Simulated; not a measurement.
The starting structures come from a database of crystals and need not be the phases stable at ambient conditions.

 Where the default PAW files enter, the runs use the earlier of the program's two default sets.

Evanescent states of LiCaGaF6 (P-31c, not sure to be the ambient phase, 18 atoms a cell, 12.7 Å³ an atom, -5 GPa at this level) along the normal of (001)

Method: r2SCAN (plane waves, PAW).

No gap correction and no spin-orbit coupling.

Energies count from the valence-band top; κ is the least over a 12×12 mesh across the current.

```json
[
 {"E (eV)": "0.17", "κ (1/Å)": "0.261", "where": "Γ"},
 {"E (eV)": "0.49", "κ (1/Å)": "0.364", "where": "Γ"},
 {"E (eV)": "0.82", "κ (1/Å)": "0.428", "where": "Γ"},
 {"E (eV)": "1.16", "κ (1/Å)": "0.473", "where": "Γ"},
 {"E (eV)": "1.49", "κ (1/Å)": "0.506", "where": "Γ"},
 {"E (eV)": "1.81", "κ (1/Å)": "[?]", "where": "Γ"},
 {"E (eV)": "2.15", "κ (1/Å)": "[?]", "where": "Γ"},
 {"E (eV)": "2.48", "κ (1/Å)": "[?]", "where": "Γ"},
 {"E (eV)": "2.81", "κ (1/Å)": "[?]", "where": "Γ"},
 {"E (eV)": "3.13", "κ (1/Å)": "[?]", "where": "Γ"},
 {"E (eV)": "3.46", "κ (1/Å)": "[?]", "where": "Γ"},
 {"E (eV)": "3.79", "κ (1/Å)": "[?]", "where": "Γ"},
 {"E (eV)": "4.12", "κ (1/Å)": "[?]", "where": "Γ"},
 {"E (eV)": "4.46", "κ (1/Å)": "[?]", "where": "Γ"},
 {"E (eV)": "4.79", "κ (1/Å)": "[?]", "where": "Γ"},
 {"E (eV)": "5.12", "κ (1/Å)": "[?]", "where": "Γ"},
 {"E (eV)": "5.45", "κ (1/Å)": "0.473", "where": "Γ"},
 {"E (eV)": "5.78", "κ (1/Å)": "0.440", "where": "Γ"},
 {"E (eV)": "6.11", "κ (1/Å)": "0.398", "where": "Γ"},
 {"E (eV)": "6.43", "κ (1/Å)": "0.346", "where": "Γ"},
 {"E (eV)": "6.76", "κ (1/Å)": "0.275", "where": "Γ"},
 {"E (eV)": "7.09", "κ (1/Å)": "0.163", "where": "Γ"}
]
```

**Question.** What belongs in the gaps?

**Answer.** 
- 1.81, κ (1/Å): 0.530
- 2.15, κ (1/Å): 0.547
- 2.48, κ (1/Å): 0.559
- 2.81, κ (1/Å): 0.566
- 3.13, κ (1/Å): 0.568
- 3.46, κ (1/Å): 0.567
- 3.79, κ (1/Å): 0.562
- 4.12, κ (1/Å): 0.552
- 4.46, κ (1/Å): 0.539
- 4.79, κ (1/Å): 0.522
- 5.12, κ (1/Å): 0.500
